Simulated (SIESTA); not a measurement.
SIESTA run on KTaO3 (P1, 5 atoms in the cell): self-consistent single point.

Level of theory: GGA PBEsol, numerical atomic orbitals TZP, PseudoDojo PBEsol standard norm-conserving potentials (rewritten from UPF to PSML) (SIESTA).

The change in words: atoms moved at random. Reference geometry:
```xyz
5
Lattice="3.9949 0.0000 0.0000 0.0000 3.9949 0.0000 0.0000 0.0000 3.9949" Properties=species:S:1:pos:R:3 pbc="T T T"
K      1.9974     1.9974     1.9974
Ta     0.0000     0.0000     0.0000
O      0.0000     1.9974     0.0000
O      1.9974     0.0000     0.0000
O      0.0000     0.0000     1.9974
```

Reference input (self-consistent single point, DFT, GGA PBEsol, numerical atomic orbitals TZP, PseudoDojo PBEsol standard norm-conserving potentials (rewritten from UPF to PSML)): XC.functional = GGA; XC.authors = PBEsol; potentials = PseudoDojo PBEsol standard; PAO.BasisSize = TZP; PAO.EnergyShift = 0.01 Ry; MeshCutoff = 300 Ry; kgrid.MonkhorstPack = 6 6 6; OccupationFunction = FD; ElectronicTemperature = 10 K; MaxSCFIterations = 150; SCF.Mixer.Method = Pulay; SCF.Mixer.Weight = 0.25. This run's input differs from it in these lines:

```diff
@@ -19,7 +19,7 @@
 %block AtomicCoordinatesAndAtomicSpecies
-     3.774614550    3.774614550    3.774614550  1
-     0.000000000    0.000000000    0.000000000  2
-     0.000000000    3.774614550    0.000000000  3
-     3.774614550    0.000000000    0.000000000  3
-     0.000000000    0.000000000    3.774614550  3
+     3.883957585    3.937768490    3.687896556  1
+    -0.119511846    0.100578379   -0.080595570  2
+     0.053055982    3.517253781   -0.010553822  3
+     3.796892325    0.004733367    0.103220609  3
+    -0.065157396   -0.011104916    3.849261328  3
 %endblock AtomicCoordinatesAndAtomicSpecies
```

The program printed (abridged):

```
        iscf     Eharris(eV)        E_KS(eV)     FreeEng(eV)     dDmax    Ef(eV) dHmax(eV)
   scf:    1    -3901.254781    -3925.959828    -3925.959828  2.321497 -3.871522 14.710088
   scf:    2    -3941.873575    -3935.743520    -3935.743520  0.370884 -6.859137  6.365493
   scf:    3    -3937.135303    -3936.881326    -3936.881326  0.055148 -6.287562  1.109457
   scf:    4    -3936.866145    -3936.917622    -3936.917622  0.120136 -6.577545  1.145227
   scf:    5    -3936.872314    -3936.943624    -3936.943624  0.025827 -4.881298  0.734757
   [... 2 lines left out ...]
   scf:    8    -3936.967099    -3936.967615    -3936.967615  0.001152 -4.646255  0.101556
   scf:    9    -3936.968215    -3936.968059    -3936.968059  0.000995 -4.672536  0.003831
   scf:   10    -3936.968056    -3936.968058    -3936.968058  0.000567 -4.674319  0.005293
   scf:   11    -3936.968060    -3936.968059    -3936.968059  0.000047 -4.672870  0.000331
SCF Convergence by DM+H criterion
max |DM_out - DM_in|         :     0.0000466161
max |H_out - H_in|      (eV) :     0.0003305988
SCF cycle converged after 11 iterations

Using DM_out to compute the final energy and forces

siesta: E_KS(eV) =            -3936.9681

siesta: E_KS - E_eggbox =     -3936.9681

siesta: Atomic forces (eV/Ang):
     1   -0.404763   -0.335889    0.146010
     2    0.401544   -1.212120    0.152235
     3    0.071183    2.730866    0.208438
     4   -0.303092   -0.592165   -0.062328
     5    0.257302   -0.583890   -0.445834
   Tot    0.022174    0.006801   -0.001479
   Max    2.730866
   Res    0.837061    sqrt( Sum f_i^2 / 3N )
   Max    2.730866    constrained

Stress tensor Voigt[x,y,z,yz,xz,xy] (kbar):      -10.57     -105.41      -19.26       -2.22        0.01       -6.41
   [... lines left out ...]
siesta: FreeEng =     -3936.968059
   [... lines left out ...]
siesta:    -0.006598   -0.003998    0.000006
siesta:    -0.003998   -0.065790   -0.001383
siesta:     0.000006   -0.001383   -0.012020

siesta: Cell volume =         63.754554 Ang**3

siesta: Pressure (static):
siesta:                Solid            Molecule  Units
siesta:           0.00030644          0.00018168  Ry/Bohr**3
siesta:           0.02813592          0.01668074  eV/Ang**3
siesta:          45.07872117         26.72548392  kBar
```

The run converged in 11 iterations. Against the reference run the free energy goes up by 41.3 meV/atom, the pressure goes from -1.28 to 4.51 GPa, the largest force goes from 0.000 to 2.740 eV/Å and the gap on the mesh goes from 1.903 to 2.339 eV.

The starting cell comes from a database of computed structures (which also holds hypothetical and non-ambient phases and stackings), without a prior relaxation at this level. For this run, on top of that: atoms moved at random. Spin-orbit coupling is off. Values carry the incompleteness of an atom-centred basis. The gap lies between O 2p and Ta 5d states. The rise in pressure comes from the displaced atoms, since the cell is the same in both runs. Forces in this geometry exceed 1 eV/Å.

Cost on one core of a shared machine: roughly 40 s.
